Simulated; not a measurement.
We look at the formation energy of the neutral Si_Al in AlN (wurtzite, P6₃mc). Reaction: Si (diamond) + 64 AlN (wurtzite) → cell A + Al (fcc).

Cell A: a supercell of 128 sites of AlN (wurtzite, P6₃mc) with Si on an Al site (4 N at 1.79 Å); partly filled levels with PBE (Si brings one valence electron more than Al, and on this undistorted site it goes into spread-out states at the conduction-band edge, whose filling depends on cell size and mesh); an odd number of electrons; spin state with PBE: no moments, k-point mesh 2×2×2.
```
CELL_PARAMETERS angstrom
     12.52095     0.00000     0.00000
     -6.26048    10.84346     0.00000
      0.00000     0.00000    10.03598
ATOMIC_POSITIONS crystal
  Al 0.00006 0.99996 0.99970
  N  0.08354 0.16674 0.05893
  Al 0.08298 0.16646 0.24965
  N  0.99999 0.00003 0.30925
  Al 0.00000 0.00001 0.49993
  N  0.08451 0.16778 0.55910
  Al 0.08325 0.16689 0.75008
  N  0.99994 0.00007 0.80875
  Al 0.99996 0.24999 0.99983
  N  0.08354 0.41682 0.05893
  Al 0.08298 0.41654 0.24965
  N  0.00002 0.25002 0.30888
  Al 0.00008 0.25005 0.49943
  N  0.08451 0.41675 0.55910
  Al 0.08325 0.41638 0.75008
  N  0.99990 0.24996 0.80908
  Al 0.00006 0.50012 0.99970
  N  0.08336 0.66672 0.05892
  Al 0.08333 0.66666 0.24963
  N  0.99999 0.49999 0.30925
  Al 0.00000 0.50001 0.49993
  N  0.08330 0.66660 0.55900
  Al 0.08331 0.66663 0.74976
  N  0.99994 0.49989 0.80875
  Al 0.00021 0.75012 0.99966
  N  0.08336 0.91666 0.05892
  Al 0.08333 0.91669 0.24963
  N  0.99994 0.74998 0.30901
  Al 0.00044 0.75023 0.49966
  N  0.08330 0.91672 0.55900
  Al 0.08331 0.91670 0.74976
  N  0.99999 0.75001 0.80887
  Al 0.24990 0.99981 0.99966
  N  0.33331 0.16662 0.05867
  Al 0.33316 0.16632 0.24919
  N  0.25003 0.00007 0.30901
  Al 0.24978 0.99957 0.49966
  N  0.33330 0.16660 0.55928
  Al 0.33321 0.16642 0.75017
  N  0.25001 0.00002 0.80887
  Al 0.25009 0.25005 0.00002
  N  0.33401 0.41702 0.06081
  Al 0.33185 0.41594 0.25078
  N  0.25014 0.25004 0.30937
  Al 0.25044 0.24907 0.49915
  N  0.34333 0.42167 0.55619
  Al 0.33443 0.41723 0.75173
  N  0.25044 0.25073 0.80841
  Al 0.25009 0.50006 0.00002
  N  0.33331 0.66671 0.05867
  Al 0.33316 0.66686 0.24919
  N  0.25014 0.50012 0.30937
  Al 0.25044 0.50140 0.49915
  N  0.33330 0.66672 0.55928
  Al 0.33321 0.66681 0.75017
  N  0.25044 0.49973 0.80841
  Al 0.24990 0.75012 0.99966
  N  0.33329 0.91666 0.05892
  Al 0.33336 0.91669 0.24963
  N  0.25003 0.74998 0.30901
  Al 0.24978 0.75023 0.49966
  N  0.33342 0.91672 0.55900
  Al 0.33338 0.91670 0.74976
  N  0.25001 0.75001 0.80887
  Al 0.49989 0.99996 0.99970
  N  0.58320 0.16674 0.05893
  Al 0.58347 0.16646 0.24965
  N  0.50003 0.00003 0.30925
  Al 0.50000 0.00001 0.49993
  N  0.58327 0.16778 0.55910
  Al 0.58364 0.16689 0.75008
  N  0.50012 0.00007 0.80875
  Al 0.49996 0.25005 0.00002
  N  0.58300 0.41702 0.06081
  Al 0.58408 0.41594 0.25078
  N  0.49989 0.25004 0.30937
  Al 0.49862 0.24907 0.49916
  N  0.57834 0.42168 0.55619
  Al 0.58279 0.41723 0.75173
  N  0.50028 0.25073 0.80841
  Al 0.50000 0.50001 0.00091
  N  0.58300 0.66600 0.06081
  Al 0.58408 0.66816 0.25078
  N  0.50000 0.50001 0.32009
  Si 0.50000 0.50001 0.49922
  N  0.57834 0.65669 0.55619
  Al 0.58279 0.66559 0.75173
  N  0.50000 0.50001 0.81077
  Al 0.49995 0.74993 0.00002
  N  0.58320 0.91648 0.05893
  Al 0.58348 0.91704 0.24965
  N  0.49989 0.74988 0.30937
  Al 0.49862 0.74958 0.49916
  N  0.58327 0.91551 0.55910
  Al 0.58364 0.91677 0.75008
  N  0.50028 0.74958 0.80841
  Al 0.75002 0.00006 0.99983
  N  0.83334 0.16668 0.05898
  Al 0.83334 0.16668 0.24957
  N  0.75000 0.00000 0.30888
  Al 0.74996 0.99993 0.49943
  N  0.83334 0.16668 0.55891
  Al 0.83334 0.16668 0.74989
  N  0.75006 0.00012 0.80908
  Al 0.75002 0.24999 0.99983
  N  0.83327 0.41682 0.05893
  Al 0.83356 0.41654 0.24965
  N  0.75000 0.25002 0.30887
  Al 0.74996 0.25005 0.49943
  N  0.83223 0.41675 0.55910
  Al 0.83312 0.41638 0.75008
  N  0.75006 0.24996 0.80908
  Al 0.74997 0.50006 0.00002
  N  0.83340 0.66671 0.05867
  Al 0.83370 0.66686 0.24919
  N  0.74998 0.50012 0.30937
  Al 0.75095 0.50139 0.49916
  N  0.83342 0.66672 0.55928
  Al 0.83359 0.66681 0.75017
  N  0.74929 0.49973 0.80841
  Al 0.74997 0.74993 0.00002
  N  0.83328 0.91648 0.05893
  Al 0.83356 0.91704 0.24965
  N  0.74998 0.74988 0.30937
  Al 0.75095 0.74958 0.49915
  N  0.83223 0.91550 0.55910
  Al 0.83312 0.91677 0.75008
  N  0.74929 0.74958 0.80841
```

Reference: Al (fcc, Fm-3m), 1 atom in the cell, k-point mesh 26×26×26 on the run's own vectors. Conventional cell: a = 4.0416 Å, b = 4.0416 Å, c = 4.0416 Å, α = 90.00°, β = 90.00°, γ = 90.00°.

Reference: Si (diamond, Fd-3m), 2 atoms in the cell, k-point mesh 10×10×10 on the run's own vectors. Conventional cell: a = 5.4700 Å, b = 5.4700 Å, c = 5.4700 Å, α = 90.00°, β = 90.00°, γ = 90.00°.

Reference: AlN (wurtzite, P6₃mc), 128 atoms in the cell, the relaxed perfect crystal repeated, atoms not moved again, k-point mesh 2×2×2 on the run's own vectors.

Plane-wave PAW calculations with the program, its default PAW set, cutoff 420 eV, 500 eV for r2SCAN. The structures are at rest with PBE, within the held lattices; other levels are single points on them. Neutral cells; Fermi-Dirac smearing of at most 0.10 eV in the solids, energies taken to zero width. The lattices are those relaxed with PBE, so at other levels the solids can be strained, which adds to the spread. Larger cells are relaxed from a start prepared with the learned potential CHGNet till forces fall under 0.03 eV/Å, which some starts already meet. A dispersion term (D3(BJ), or D4 for r2SCAN) was computed beside these levels and is taken off wherever the name lacks it. The PAW files were made for PBE and serve at the other functionals too. Space groups of crystals are read within 0.01 Å. No zero-point or thermal terms. Cells are local rest points, mostly with their start's symmetry. No correction for cell size. Mesh and cell size may move defect energies by 0.1 eV or more. The value holds for the reservoirs listed; other chemical potentials shift it.

Task: What value does PBE give?

Result: 3.10 eV, for Si (diamond) + 64 AlN (wurtzite) → cell A + Al (fcc).

Task: List the value at the remaining levels and say how far they part.

Result: 
```tsv
Method	value (eV)	less PBE
r2SCAN	3.70	0.60
```

The levels shown span 0.60 eV, from PBE (3.10) to r2SCAN (3.70).
